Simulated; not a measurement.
The reference is ZnCu2GeS4 (space group I-4, No. 82; a = 5.3598 Å, c = 10.6502 Å).

(Cell as relaxed with PBE.)

Levels (PAW): PBE (420 eV, no spin-orbit coupling); PBEsol (420 eV, no SOC).

Each level relaxes its own structure.

```json
[
 {"base": "volume per atom", "PBE": "19.12 Å³", "PBEsol": "18.18 Å³"},
 {"base": "lattice parameter a", "PBE": "5.360 Å", "PBEsol": "5.267 Å"},
 {"base": "band gap", "PBE": "0.47 eV", "PBEsol": "0.60 eV"}
]
```

It is then changed as follows: the cell is scaled by 1.0143 in all directions, atoms relaxed at fixed cell.

| quantity | PBE | PBEsol |
|---|---|---|
| pressure (mean of the normal stresses, compression positive) | -2.80 GPa | ___ |
| valence-band top at Γ (three highest levels, from the VBM) | 0.00, -0.09, -0.09 eV | ___ |
| electron mass | 0.076 mₑ along c, 0.089 mₑ across (at Γ) | ___ |

What does PBEsol give?


- pressure (mean of the normal stresses, compression positive), PBEsol: -3.30 GPa
- valence-band top at Γ (three highest levels, from the VBM), PBEsol: 0.00, -0.08, -0.08 eV
- electron mass, PBEsol: 0.090 mₑ along c, 0.100 mₑ across (at Γ)

PBE's pressure lies 0.492 GPa above PBEsol's. Neither level is exact; PBEsol is the comparison here, not a measurement.

The cells carry an imposed strain or load. Masses are band curvatures over ±0.01 Å⁻¹ around the edge. Stability against distortions was not tested. All final runs are without spin polarisation.
